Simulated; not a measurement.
# Point defects in PbSe

Base system: an 8-atom supercell of PbSe in the rock salt structure (space group Fm-3m, No. 225; a = 6.178 Å) at its relaxed geometry.

One neutral defect a cell, atoms relaxed at fixed cell.

Level of theory: r2SCAN (plane waves to 500 eV, PAW, without spin-orbit coupling).

```csv
variant,largest displacement of a host atom from its site in the perfect cell,pressure
perfect supercell,–,0.1 GPa
Pt on a Pb site,0.59 Å,0.2 GPa
"Se interstitial (started 2.68 Å from the nearest host atom), symmetric start",0.24 Å,9.0 GPa
H interstitial (started 2.68 Å from the nearest host atom),0.13 Å,0.5 GPa
"Se vacancy, symmetric start",0.00 Å,-1.6 GPa
Sn on a Pb site,0.18 Å,-0.1 GPa
```

PbSe itself is non-magnetic; other magnetic states of the defect cells were not ruled out. In so small a cell the defect repeats every few ångströms: this is an ordered compound, not a dilute defect. The mesh was chosen for an insulator and is coarse for the gapless case. Defects with a symmetric start kept the site's symmetry and may sit on a saddle; the others started slightly shaken. In the cell with the Se vacancy, symmetry fixes every atom in place, so its displacement of 0.00 Å doesn't show that the neighbours of a lone vacancy stay put. Seeded moments were not kept for Pt on a Pb site, Se interstitial (started 2.68 Å from the nearest host atom) and Sn on a Pb site.

The program is a first-principles code.
